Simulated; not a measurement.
Consider ZnInGaO4 (space group R3m, No. 160).

```
ZnInGaO4
1.0
    1.67799     0.96879     8.70467
   -1.67799     0.96879     8.70467
    0.00000    -1.93758     8.70467
In Ga Zn O
1 1 1 4
Direct
  0.99692   0.99692   0.99692
  0.21295   0.21295   0.21295
  0.78119   0.78119   0.78119
  0.13648   0.13648   0.13648
  0.87897   0.87897   0.87897
  0.28877   0.28877   0.28877
  0.70472   0.70472   0.70472
```

Cartesian axes are those of the cell as printed.

Method: plane-wave PAW DFT at the PBE level (unnamed code 420 eV), no spin-orbit coupling, earlier PAW set.

The change: uniaxial strain ε_yy = +1.02 %, all other strain components held at zero, atoms relaxed at fixed cell.

Problem. Predict the stress tensor and what it implies for the stiffness.

Solution. Stress of the strained cell less that of the base (GPa, compression positive):
```
  -1.20    0.00    0.00
   0.00   -2.32   -0.10
   0.00   -0.10   -1.11
```

Then −Δσ_ii/ε with ε = 0.0102 gives relaxed-ion elastic constants: C22 ≈ 228 GPa, C12 ≈ 118 GPa and C23 ≈ 109 GPa.

No phonon test of stability was made.
